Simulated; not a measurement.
Starting structure for a constructed model of the (111) surface of fcc Rh, a pseudomorphic layer of Ti in the host's stacking (bottom of the slab: a bare face, its two planes held).

```
CELL_PARAMETERS angstrom
      2.70822     0.00000     0.00000
     -1.35411     2.34539     0.00000
      0.00000     0.00000    30.00000
ATOMIC_POSITIONS crystal
  Rh 0.33333 0.66667 0.27035
  Rh 0.66667 0.33333 0.34405
  Rh 0.00000 0.00000 0.41776
  Rh 0.33333 0.66667 0.49147
  Rh 0.66667 0.33333 0.56518
  Rh 0.00000 0.00000 0.63889
  Ti 0.33333 0.66667 0.72965
```

Computed with PBE (plane waves to 420 eV, PAW).

Slab: 7 atoms, 13.8 Å thick at the start with caps and adatoms (thin: gaps and levels are the slab's own); k 16x16x1, smearing 0.1 eV, dipole-corrected; 2 atoms held, the rest relaxed; symmetry of the start imposed; no spin, no spin-orbit, no U. Held atoms (counted from 1): 1, 2.

Problem. Which atoms move most when this structure relaxes, how far, and what energy is gained?

Solution. the energy falls by 0.49 eV. In PBE it lies 0.03 eV a 1x1 cell over the lowest computed structure of the same composition (a pseudomorphic layer of Ti in the other hollow). Moves over a fifth of the largest (Å, atoms counted from 1):

```csv
atom,Δx,Δy,Δz
Ti7,0.00,0.00,-0.49
```

Path of the relaxation:

```
step  E − E_final (eV)  largest force component (eV/Å)
----  ----------------  ------------------------------
1                0.487                           1.341
2                0.126                           0.942
3                0.013                           0.237
4                0.006                           0.115
5                0.000                           0.010
6                0.000                           0.010
```
